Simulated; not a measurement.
Base system: CdGeAs₂ in the chalcopyrite structure (space group I-42d, No. 122).

```yaml
crystal:
  lattice:
    - [-2.97099, 2.97099, 5.65597]
    - [2.97099, -2.97099, 5.65597]
    - [2.97099, 2.97099, -5.65597]
  atoms:
    - { symbol: Cd, position: [0.00000, 0.00000, 0.00000] }
    - { symbol: Cd, position: [0.75000, 0.25000, 0.50000] }
    - { symbol: Ge, position: [0.50000, 0.50000, 0.00000] }
    - { symbol: Ge, position: [0.25000, 0.75000, 0.50000] }
    - { symbol: As, position: [0.87500, 0.84974, 0.47474] }
    - { symbol: As, position: [0.15026, 0.62500, 0.02526] }
    - { symbol: As, position: [0.37500, 0.40026, 0.52526] }
    - { symbol: As, position: [0.59974, 0.12500, 0.97474] }
```

Cartesian axes are those of the cell as printed.

Level of theory: PBEsol (PAW; 420 eV plane waves; spin-orbit coupling left out).

Base values:

| Item | Result |
|---|---|
| Shortest interatomic distance | 244.7 pm |

Modification: the cell is compressed by 0.75 % along z with no lateral relaxation; the atoms keep their fractional positions, as the forces on them stay below 0.005 eV/Å.

Problem. How does this affect the energy relative to the base?

Solution. The energy goes up by 0.4 meV/atom.

Problem. Predict the new stress.

Solution. The stress (xx, yy, zz, yz, xz, xy; compression positive) is (0.37, 0.37, 0.61, 0.00, 0.00, 0.00) GPa.

Problem. How does this affect the shortest interatomic distance?

Solution. The shortest interatomic distance drops by 0.6 pm, from 244.7 pm to 244.1 pm.

No phonon test of stability was made.
